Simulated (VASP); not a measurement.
**SiC: band gap against strain**

SiC (zinc blende, F-43m, 10.326 Å³/atom and stress up to 0.17 GPa in the relaxed cell, cube axes along x, y and z) under an engineering shear γ in the xy plane. r2SCAN in VASP (plane waves, PAW), 600 eV, 12×12×12 Γ-centred mesh, Gaussian smearing 0.05 eV; ions are relaxed, or left where forces stay under 0.02 eV/Å, within the symmetry of each cell. Gaps are the smallest on the run's k-mesh, which can miss an edge that lies off it, without spin-orbit coupling; in all rows the valence edge lies at Γ and the conduction edge at about 1.4 Å⁻¹ from Γ.

Here s stands for strain and Eg for gap.

```
strain (%)  gap (eV)
----------  --------
0.00            1.72
0.50            1.70
1.00            1.67
1.50            1.64
3.00               ?
```

Taking a straight line for Eg over the 4 complete rows: Means: s 0.75000, Eg 1.682. About the means, the sum of products is -0.067500 and the sum of squares of s is 1.2500; the slope is their ratio. Least squares gives Eg = 1.723 - 0.0540·s. Residuals (row less fit): -0.003, 0.004, 0.001, -0.002; standard error 0.004 (degrees of freedom: 2). Over these rows the gap moves by -5.4 ± 0.3 eV per unit strain.

Task: Estimate the missing Eg (s = 3.00); what did the run itself give?

Result: Eg = 1.723 - 0.0540 × 3.0 = 1.561 eV. The calculation gives 1.53 eV, 0.031 eV below the prediction (16.3 % of the range of Eg in the table). The row lies outside the fitted rows, so this is an extrapolation. The scatter of the fitted rows lies at the last printed digit.

Rows are the converged runs of the series near zero and its far end, less any whose ions stayed unrelaxed beside relaxed ones; series whose fitted rows scatter by over a few per cent of the range, as at a crossing or softening among them, aren't shown in this form. Most that stay on the fit to the last digits aren't either.
